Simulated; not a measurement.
Starting structure for Br on the 1x1 (0001) surface of hcp Ru, one in a 1x1 cell, started at the site 'top Ru'.

```yaml
crystal:
  lattice:
    - [2.72140, 0.00000, 0.00000]
    - [-1.36070, 2.35680, 0.00000]
    - [0.00000, 0.00000, 25.50000]
  atoms:
    - { symbol: Ru, position: [0.66667, 0.33333, 0.37633] }
    - { symbol: Ru, position: [0.33333, 0.66667, 0.45766] }
    - { symbol: Ru, position: [0.66667, 0.33333, 0.54234] }
    - { symbol: Ru, position: [0.33333, 0.66667, 0.62367] }
    - { symbol: Br, position: [0.33333, 0.66667, 0.73033] }
```

These are PBE (plane waves to 420 eV, PAW) values and carry that method's errors.

Model: 5-atom slab, 6.3 Å thick at the start under the adsorbate (thin: gaps and levels are the slab's own), 12x12x1 mesh, Fermi-Dirac 0.1 eV, dipole correction, 2 atoms held, the rest relaxed; symmetry of the start imposed; no spin, no spin-orbit, no U, no dispersion correction. Held atoms (counted from 1): 1, 2.

Task: Which atoms move most when this structure relaxes, how far, and what energy is gained?

Result: the energy falls by 0.086 eV. At the end it is bonded to Ru. In PBE it is, or lies within 0.03 eV of, the lowest of the starts that converged. Moves over a fifth of the largest (Å, atoms counted from 1):

```csv
atom,Δx,Δy,Δz
Br5,0.00,0.00,-0.23
```

Path of the relaxation:

```json
[
 {"step": "1", "E − E_final (eV)": "0.086", "largest force component (eV/Å)": "0.578"},
 {"step": "2", "E − E_final (eV)": "0.003", "largest force component (eV/Å)": "0.214"},
 {"step": "3", "E − E_final (eV)": "0.000", "largest force component (eV/Å)": "0.035"},
 {"step": "4", "E − E_final (eV)": "0.000", "largest force component (eV/Å)": "0.003"}
]
```
